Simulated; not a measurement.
**tetragonal ZrO2 (0 0 1) on alpha cristobalite (0 0 1), 1 Si on Zr sites at each interface, 2 anions of the cut taken off so that formal charges cancel (film strained to the substrate, faces as cut)**

A periodic stack without vacuum, tetragonal ZrO2 (0 0 1) on alpha cristobalite (0 0 1), 1 Si on Zr sites at each interface, 2 anions of the cut taken off so that formal charges cancel (film strained to the substrate, faces as cut): substrate slab Si8O14, film Si2Zr8O22, surface cells [[0, 1], [-1, 0]] and [[-1, 1], [-1, -1]], film strained by -0.7 and -0.7 %, faces Si/Si and O/O as cut (like faces can put a slab off its formula).

The start was prepared with a machine-learned potential, and the result is one local minimum, with the in-plane cell held and forces under 0.04 eV/Å; the film can end far from its bulk form.

Method: PBE (plane waves to 420 eV, PAW). Spin–orbit coupling is left out; the runs are not spin-polarised; PBE gaps are too small against experiment. Its k-point mesh 5×5×1, Fermi–Dirac width 0.05 eV.

The interface area is 25.8 Å². The period is 28.32 Å. The gaps between the outermost planes at the two interfaces is 0.98 and 0.97 Å and the O–Si contacts across the interfaces within 1.22 times the sum of covalent radii comes out as 4, mean 1.64 Å.

```yaml
crystal:
  lattice:
    - [5.08287, -0.00105, 0.04785]
    - [0.00008, 5.08350, 0.06264]
    - [-0.58502, 0.38757, 28.31857]
  atoms:
    - { symbol: Si, position: [0.37891, 0.09749, 0.14026] }
    - { symbol: Si, position: [0.87461, 0.62261, 0.01338] }
    - { symbol: Si, position: [0.87324, 0.11777, 0.07643] }
    - { symbol: Si, position: [0.38367, 0.58761, 0.20476] }
    - { symbol: O, position: [0.47015, 0.33965, 0.17313] }
    - { symbol: O, position: [0.62532, 0.01211, 0.10749] }
    - { symbol: O, position: [0.76572, 0.38721, 0.04881] }
    - { symbol: O, position: [0.12552, 0.19779, 0.10891] }
    - { symbol: O, position: [0.29440, 0.84023, 0.17188] }
    - { symbol: O, position: [0.97827, 0.87351, 0.04415] }
    - { symbol: Si, position: [0.39629, 0.07190, 0.39776] }
    - { symbol: Si, position: [0.88637, 0.57887, 0.26943] }
    - { symbol: Si, position: [0.89097, 0.07059, 0.33394] }
    - { symbol: Si, position: [0.39431, 0.55935, 0.46079] }
    - { symbol: O, position: [0.50341, 0.33313, 0.42553] }
    - { symbol: O, position: [0.64506, 0.97596, 0.36680] }
    - { symbol: O, position: [0.79912, 0.32206, 0.30104] }
    - { symbol: O, position: [0.14498, 0.16225, 0.36507] }
    - { symbol: O, position: [0.13533, 0.49867, 0.23718] }
    - { symbol: O, position: [0.29002, 0.81638, 0.42939] }
    - { symbol: O, position: [0.63541, 0.67190, 0.23695] }
    - { symbol: O, position: [0.97486, 0.82252, 0.30222] }
    - { symbol: Si, position: [0.68616, 0.58039, 0.54866] }
    - { symbol: Zr, position: [0.11873, 0.17813, 0.55352] }
    - { symbol: Zr, position: [0.61705, 0.21976, 0.64901] }
    - { symbol: Zr, position: [0.13786, 0.68711, 0.63683] }
    - { symbol: O, position: [0.58609, 0.71725, 0.49864] }
    - { symbol: O, position: [0.75759, 0.27693, 0.53455] }
    - { symbol: O, position: [0.35562, 0.99809, 0.60958] }
    - { symbol: O, position: [0.96346, 0.34569, 0.61454] }
    - { symbol: O, position: [0.20168, 0.38949, 0.49553] }
    - { symbol: O, position: [0.92795, 0.78463, 0.56655] }
    - { symbol: O, position: [0.45150, 0.50494, 0.58834] }
    - { symbol: Zr, position: [0.68351, 0.72283, 0.73363] }
    - { symbol: Zr, position: [0.17606, 0.25390, 0.74556] }
    - { symbol: Zr, position: [0.62694, 0.31399, 0.83337] }
    - { symbol: Zr, position: [0.09420, 0.79087, 0.83644] }
    - { symbol: O, position: [0.41375, 0.01099, 0.70866] }
    - { symbol: O, position: [0.88559, 0.41918, 0.70274] }
    - { symbol: O, position: [0.37833, 0.03177, 0.80843] }
    - { symbol: O, position: [0.90752, 0.50820, 0.79341] }
    - { symbol: O, position: [0.85551, 0.89921, 0.66919] }
    - { symbol: O, position: [0.39378, 0.50058, 0.68301] }
    - { symbol: O, position: [0.89977, 0.99121, 0.77296] }
    - { symbol: O, position: [0.41531, 0.52538, 0.77566] }
    - { symbol: Si, position: [0.56784, 0.66466, 0.92622] }
    - { symbol: Zr, position: [0.15291, 0.24714, 0.92369] }
    - { symbol: O, position: [0.32720, 0.87529, 0.91000] }
    - { symbol: O, position: [0.78235, 0.61578, 0.88287] }
    - { symbol: O, position: [0.07247, 0.46654, 0.97914] }
    - { symbol: O, position: [0.90249, 0.09533, 0.86990] }
    - { symbol: O, position: [0.28356, 0.45429, 0.86415] }
    - { symbol: O, position: [0.67911, 0.78649, 0.97558] }
    - { symbol: O, position: [0.51930, 0.35105, 0.94031] }
```
